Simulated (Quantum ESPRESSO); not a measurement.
Output of a Quantum ESPRESSO run (abridged):

```
     Message from routine setup:
     using ibrav=0 with symmetry is DISCOURAGED, use correct ibrav instead
     G-vector sticks info
     --------------------
     sticks:   dense  smooth     PW     G-vecs:    dense   smooth      PW
     Sum        7357    7357   1977               300633   300633   41823

     bravais-lattice index     =            0
     lattice parameter (alat)  =      16.7020  a.u.
     unit-cell volume          =    2839.5437 (a.u.)^3
     number of atoms/cell      =           16
     number of atomic types    =            3
     number of electrons       =       212.00
     number of Kohn-Sham states=          127
     kinetic-energy cutoff     =      85.0000  Ry
     charge density cutoff     =     340.0000  Ry
     scf convergence threshold =      1.0E-10
     mixing beta               =       0.3000
     number of iterations used =            8  plain     mixing
     Exchange-correlation= SLA  PW   NOGX NOGC
                           (   1   4   0   0   0   0   0)

     crystal axes: (cart. coord. in units of alat)
               a(1) = (  -0.441724   0.441724   0.780872 )
               a(2) = (   0.441724  -0.441724   0.780872 )
               a(3) = (   0.441724   0.441724  -0.780872 )

     reciprocal axes: (cart. coord. in units 2 pi/alat)
               b(1) = (  0.000000  1.131930  0.640310 )
               b(2) = (  1.131930  0.000000  0.640310 )
               b(3) = (  1.131930  1.131930  0.000000 )

     ./Y.upf
     Pseudo is Norm-conserving + core correction, Zval = 11.0
     Using radial grid of 1724 points,  6 beta functions with:

     ./Bi.upf
     Pseudo is Norm-conserving + core correction, Zval = 15.0
     Using radial grid of 1456 points,  8 beta functions with:

     ./Pt.upf
     Pseudo is Norm-conserving + core correction, Zval = 18.0
     Using radial grid of 1340 points,  8 beta functions with:

     atomic species   valence    mass     pseudopotential
   [... lines left out ...]
        11        Bi     tau(  11) = (   0.0000000   0.0000000   0.3904359  )
        12        Bi     tau(  12) = (   0.0000000   0.0000000   1.1713076  )
        13        Pt     tau(  13) = (   0.5649291   0.1232055   0.0000000  )
        14        Pt     tau(  14) = (  -0.1232055   0.3185180   0.7808717  )
        15        Pt     tau(  15) = (   0.3185180   0.1232055   0.7808717  )
        16        Pt     tau(  16) = (   0.1232055   0.3185180   0.0000000  )

     number of k points=     6  Methfessel-Paxton smearing, width (Ry)=  0.0073
                       cart. coord. in units 2pi/alat
        k(    1) = (   0.0000000   0.0000000   0.0000000), wk =   0.0740741
        k(    2) = (   0.3773099   0.3773099   0.0000000), wk =   0.2962963
        k(    3) = (   0.3773099   0.0000000   0.2134367), wk =   0.5925926
        k(    4) = (   0.7546198   0.3773099   0.2134367), wk =   0.5925926
        k(    5) = (  -0.0000000  -0.0000000   0.4268734), wk =   0.1481481
        k(    6) = (  -0.0000000   0.7546198  -0.0000000), wk =   0.2962963

     Dense  grid:   300633 G-vectors     FFT dimensions: ( 100, 100, 100)

     Initial potential from superposition of free atoms

     starting charge     211.9603, renormalised to     212.0000
     Self-consistent Calculation

     iteration #  1     ecut=    85.00 Ry     beta= 0.30
     Davidson diagonalization with overlap
     ethr =  1.00E-02,  avg # of iterations =  3.0

     Threshold (ethr) on eigenvalues was too large:
     Diagonalizing with lowered threshold

     Davidson diagonalization with overlap
     ethr =  3.46E-04,  avg # of iterations =  5.0

     total energy              =   -2190.34399954 Ry
     estimated scf accuracy    <       0.97138549 Ry

     iteration #  2     ecut=    85.00 Ry     beta= 0.30
     Davidson diagonalization with overlap
     ethr =  4.58E-04,  avg # of iterations =  2.2

     total energy              =   -2190.45075387 Ry
     estimated scf accuracy    <       0.21565903 Ry

     iteration #  3     ecut=    85.00 Ry     beta= 0.30
     Davidson diagonalization with overlap
     ethr =  1.02E-04,  avg # of iterations =  2.0

     total energy              =   -2190.46004301 Ry
     estimated scf accuracy    <       0.05441363 Ry

   [... 10 blocks of this kind left out ...]

     iteration # 14     ecut=    85.00 Ry     beta= 0.30
     Davidson diagonalization with overlap
     ethr =  3.10E-13,  avg # of iterations =  6.7

     total energy              =   -2190.46460208 Ry
     estimated scf accuracy    <          5.4E-10 Ry

     iteration # 15     ecut=    85.00 Ry     beta= 0.30
     Davidson diagonalization with overlap
     ethr =  2.55E-13,  avg # of iterations =  2.2
     End of self-consistent calculation

          k = 0.0000 0.0000 0.0000 ( 37611 PWs)   bands (ev):

   -86.1839 -86.1839 -86.1828 -86.1828 -40.2493 -40.2493 -40.2463 -40.2454
   -40.2307 -40.2297 -40.1925 -40.1925 -40.1872 -40.1867 -40.1834 -40.1834
   -30.1833 -30.1479 -30.1431 -30.1416 -30.1400 -30.1309 -30.1309 -30.1305
   -30.1305 -30.1190 -10.4993 -10.4219 -10.4219 -10.3826 -10.3761 -10.3604
   -10.3258 -10.3258 -10.2913 -10.2836 -10.2836 -10.2591 -10.2415 -10.2337
   -10.2143 -10.2143 -10.2023 -10.1762 -10.1762 -10.1709 -10.1419 -10.1060
   -10.1060 -10.0597 -10.0445 -10.0445 -10.0368 -10.0368  -9.9945  -9.9945
    -9.8327  -9.8055  -9.8055  -9.8046  -9.7995  -9.7935  -9.7923  -9.7904
    -9.7904  -9.7821   1.5002   1.7480   6.6636   7.8174   8.4206   8.4889
     8.4889   8.5726   8.5726   8.6369   8.6507   8.7699   8.7755   8.8069
     8.8999   8.8999   9.0380   9.0715   9.1403   9.1553   9.3212   9.3966
     9.3966   9.3969   9.3969   9.7544   9.7544   9.9121   9.9121   9.9985
    10.3195  10.3195  11.0509  11.5114  11.7054  11.9864  12.1771  12.2121
    12.4701  12.6382  12.6382  12.6599  12.6599  13.0735  13.0735  13.0947
    13.1504  13.4934  13.4934  13.5984  13.5984  13.6364  13.9322  13.9379
    14.4130  14.4218  14.6038  14.9167  14.9167  15.0268  15.7543

          k = 0.3773 0.3773 0.0000 ( 37618 PWs)   bands (ev):

   -86.1839 -86.1839 -86.1828 -86.1828 -40.2493 -40.2493 -40.2459 -40.2457
   -40.2303 -40.2300 -40.1925 -40.1925 -40.1870 -40.1869 -40.1834 -40.1834
   -30.1703 -30.1540 -30.1491 -30.1481 -30.1430 -30.1413 -30.1310 -30.1261
   -30.1178 -30.1167 -10.4664 -10.4301 -10.4109 -10.3971 -10.3856 -10.3733
   -10.3412 -10.2966 -10.2854 -10.2737 -10.2692 -10.2682 -10.2596 -10.2423
   -10.2263 -10.2194 -10.2056 -10.1877 -10.1753 -10.1546 -10.1275 -10.0887
   -10.0848 -10.0596 -10.0583 -10.0343 -10.0325 -10.0306 -10.0251 -10.0184
    -9.8355  -9.8188  -9.8178  -9.8005  -9.7952  -9.7906  -9.7901  -9.7895
    -9.7807  -9.7777   1.5836   1.6918   7.0240   7.5558   8.0040   8.2256
     8.3280   8.5068   8.5184   8.5622   8.6791   8.7849   8.8178   8.8758
   [... lines left out ...]
     the Fermi energy is    12.5649 ev
!    total energy              =   -2190.46460208 Ry
   [... lines left out ...]
     atom    4 type  1   force =    -0.00016716   -0.00016716    0.00920627
     atom    5 type  1   force =    -0.00016716    0.00016716   -0.00920627
     atom    6 type  1   force =     0.00016716   -0.00016716    0.00920627
     atom    7 type  1   force =    -0.00016716   -0.00016716   -0.00920627
     atom    8 type  1   force =     0.00016716    0.00016716    0.00920627
     atom    9 type  1   force =     0.00016716   -0.00016716   -0.00920627
     atom   10 type  1   force =    -0.00016716    0.00016716    0.00920627
     atom   11 type  2   force =     0.00000000    0.00000000    0.00000000
     atom   12 type  2   force =    -0.00000000   -0.00000000    0.00000000
     atom   13 type  3   force =    -0.00365102   -0.00365102    0.00000000
     atom   14 type  3   force =     0.00365102    0.00365102    0.00000000
     atom   15 type  3   force =     0.00365102   -0.00365102    0.00000000
     atom   16 type  3   force =    -0.00365102    0.00365102    0.00000000

     Total force =     0.028020     Total SCF correction =     0.000015

          total   stress  (Ry/bohr**3)                   (kbar)     P=      -50.28
  -0.00035351  -0.00000000   0.00000000          -52.00       -0.00        0.00
  -0.00000000  -0.00035351   0.00000000           -0.00      -52.00        0.00
   0.00000000   0.00000000  -0.00031839            0.00        0.00      -46.84

   JOB DONE.
```

Write an input that gives this output.

Other spellings and defaults could give the same log, and not every line can be read from it. The input that was run (DFT, LDA (PW92), plane waves, PseudoDojo standard norm-conserving (LDA) pseudopotentials):

```fortran
&CONTROL
  calculation = 'scf'
  prefix = 'Y5BiPt2'
  outdir = './out'
  pseudo_dir = './'
  tprnfor = .true.
  tstress = .true.
/
&SYSTEM
  ibrav = 0
  nat = 16
  ntyp = 3
  ecutwfc = 85
  occupations = 'smearing'
  smearing = 'mp'
  degauss = 0.0073499
/
&ELECTRONS
  conv_thr = 1e-10
  mixing_beta = 0.3
/
ATOMIC_SPECIES
Y     88.9058  Y.upf
Bi   208.9804  Bi.upf
Pt   195.0840  Pt.upf
ATOMIC_POSITIONS {angstrom}
Y     0.000000000    0.000000000    0.000000000
Y     0.000000000    0.000000000    6.901605000
Y     1.216205232    5.120305232    1.879721138
Y     2.687894768   -1.216205232    5.021883862
Y     2.687894768    1.216205232    1.879721138
Y     1.216205232    2.687894768    5.021883862
Y     2.687894768   -1.216205232    8.781326138
Y     1.216205232    5.120305232   -1.879721138
Y     1.216205232    2.687894768    8.781326138
Y     2.687894768    1.216205232   -1.879721138
Bi    0.000000000    0.000000000    3.450802500
Bi    0.000000000    0.000000000   10.352407500
Pt    4.993031572    1.088931572    0.000000000
Pt   -1.088931572    2.815168428    6.901605000
Pt    2.815168428    1.088931572    6.901605000
Pt    1.088931572    2.815168428    0.000000000
K_POINTS {automatic}
3 3 3  0 0 0
CELL_PARAMETERS {angstrom}
  -3.904100000     3.904100000     6.901605000
   3.904100000    -3.904100000     6.901605000
   3.904100000     3.904100000    -6.901605000
```

The starting cell comes from a database of computed structures (which also holds hypothetical and non-ambient phases and stackings), without a prior relaxation at this level. Spin polarisation is off. With a pressure of about -5 GPa the cell is away from its equilibrium volume at this level.
